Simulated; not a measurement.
**Mn on the W site (Mn_W) (monolayer 1H WS2 host)**

Method: PBE, PAW (plane waves to 420 eV). Cell and caveats: 48-site cell; 3×3×1 Γ-centred k-points; start: the W site; no spin–orbit coupling; no Hubbard U; finite-size errors of tenths of an eV.

Neighbours after relaxation, in Å: of the Mn atom: S 2.29, S 2.29, S 2.33, S 2.33, S 2.33, S 2.33.

Formation energies E_f are those of the neutral cell. Chemical conditions: S-rich (Δμ(W) = -2.52 eV, Δμ(Mn) = -0.99 eV, bounded by MnS (R-3m), run from a ferromagnetic start although MnS is an antiferromagnet, which puts Δμ(Mn) too high and E_f too low; only phases computed here count, gases as isolated molecules at 0 K). Reference phases: Mn: fcc-type Mn, layered antiferromagnet, W: bcc W.

```
charge  moment (μB)  point group  largest move off a lattice site (Å)  E_f, S-rich (eV)
------  -----------  -----------  -----------------------------------  ----------------
0               1.0          C2v                                 0.14              0.26
```

Point groups are those of the whole cell at tolerances of 0.03 and 0.1 Å ("near" where only the looser one holds); none is given for unsettled states.

All states together cost roughly 2.4 core-hours.
